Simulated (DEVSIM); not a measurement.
Device: Co/Ta2O5/n-Si capacitor, at 400 K.

| layer (left to right) | material | thickness (nm) | Nd (cm⁻³) |
|---|---|---|---|
| 1 | Ta2O5 | 8.70 | - |
| 2 | Si | 8900 | 2.1e15 |

Metal gate on the left, work function 5 eV. Fixed charge at the semiconductor interface 4.9e10 cm⁻² (in units of +e); no interface traps.

This is a model device: material constants are rounded textbook-type values typed into the input, and sizes, dopings and lifetimes were drawn at random. Values at 300 K; Nc and Nv go as T^1.5, mobilities as T to minus their exponent, the gap by Varshni's rule with the affinity fixed.

```
parameter         Ta2O5        Si
----------------  -----  --------
gap (eV)            4.4     1.124
affinity (eV)       3.3      4.05
permittivity         24      11.7
Nc (cm⁻³)             -   2.86e19
Nv (cm⁻³)             -    3.1e19
Varshni α (eV/K)      -  0.000473
Varshni β (K)         -       636
```

Model (solved in DEVSIM): 1D Poisson equation in equilibrium, Boltzmann statistics, complete ionisation; no quantum confinement or tunnelling. Metal contacts follow the ideal Schottky-Mott rule: no Fermi-level pinning, no interface dipoles.

Problem. Tabulate band edges, carrier densities and field at 0.3 V on the gate.

Solution. Energies count from the Fermi level of the right contact; mesh points crowd at the junctions.

| x (μm) | Ec (eV) | Ev (eV) | n (cm⁻³) | p (cm⁻³) | field (V/cm) |
|---|---|---|---|---|---|
| 0.000 | 1.400 | -3.000 | < 1e2 | < 1e2 | -10000 |
| 0.001440 | 1.399 | -3.002 | < 1e2 | < 1e2 | -10000 |
| 0.004174 | 1.396 | -3.004 | < 1e2 | < 1e2 | -10000 |
| 0.007009 | 1.393 | -3.007 | < 1e2 | < 1e2 | -10000 |
| 0.008868 | 0.641 | -0.455 | 3.7e11 | 8.7e13 | -13000 |
| 0.01075 | 0.639 | -0.458 | 4.0e11 | 8.1e13 | -13000 |
| 0.01528 | 0.633 | -0.464 | 4.7e11 | 6.8e13 | -13000 |
| 0.03289 | 0.610 | -0.486 | 9.0e11 | 3.6e13 | -12000 |
| 0.06874 | 0.568 | -0.528 | 3.0e12 | 1.1e13 | -11000 |
| 0.1503 | 0.488 | -0.608 | 3.1e13 | 1.0e12 | -8500 |
| 0.3522 | 0.377 | -0.719 | 7.7e14 | 4.2e10 | -2900 |
| 1.136 | 0.343 | -0.753 | 2.1e15 | 1.5e10 | ≈ 0 |
| 2.732 | 0.343 | -0.753 | 2.1e15 | 1.5e10 | ≈ 0 |
| 5.844 | 0.343 | -0.753 | 2.1e15 | 1.5e10 | ≈ 0 |
| 7.941 | 0.343 | -0.753 | 2.1e15 | 1.5e10 | ≈ 0 |
| 8.509 | 0.343 | -0.753 | 2.1e15 | 1.5e10 | ≈ 0 |
| 8.744 | 0.343 | -0.753 | 2.1e15 | 1.5e10 | ≈ 0 |
| 8.841 | 0.343 | -0.753 | 2.1e15 | 1.5e10 | ≈ 0 |
| 8.889 | 0.343 | -0.753 | 2.1e15 | 1.5e10 | ≈ 0 |
| 8.901 | 0.343 | -0.753 | 2.1e15 | 1.5e10 | ≈ 0 |
| 8.906 | 0.343 | -0.753 | 2.1e15 | 1.5e10 | ≈ 0 |
| 8.909 | 0.343 | -0.753 | 2.1e15 | 1.5e10 | ≈ 0 |
